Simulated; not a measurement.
Zn(O,Se) alloys, wurtzite start, 16-atom cells

Cells and atoms relaxed. Order is of the mixed sites (0 random, negative unlike neighbours favoured); cells of high symmetry are ordered arrangements. Cells 1 and 2 are the same arrangement, run twice from equivalent settings, so their agreement says nothing about the spread between arrangements. Sheared cells and those that changed their type are left out. Enthalpies are against end members in the wurtzite type. The wurtzite type need not be the stable form of ZnSe, so that mixing against the stable forms can cost more.

Computed with PBE (plane waves to 420 eV, PAW). Scalar-relativistic, without spin–orbit coupling; PBE gaps are too small against experiment.

| site fractions | space group | order in the first shell | volume (Å³/atom) | mixing enthalpy (meV a site of the first mixed sublattice) | PBE gap (eV) |
|---|---|---|---|---|---|
| (1) O 0.750, Se 0.250 | Pmc2_1 | -0.11 | 14.50 | 159 | 0.75 |
| (2) O 0.750, Se 0.250 | Pmc2_1 | -0.11 | 14.50 | 159 | 0.75 |
| (3) O 0.875, Se 0.125 | Pm | -0.14 | 13.39 | 116 | ? |

### Question
Some entries are withheld; supply them.

### Answer

- (3) O 0.875, Se 0.125, PBE gap (eV): 0.56
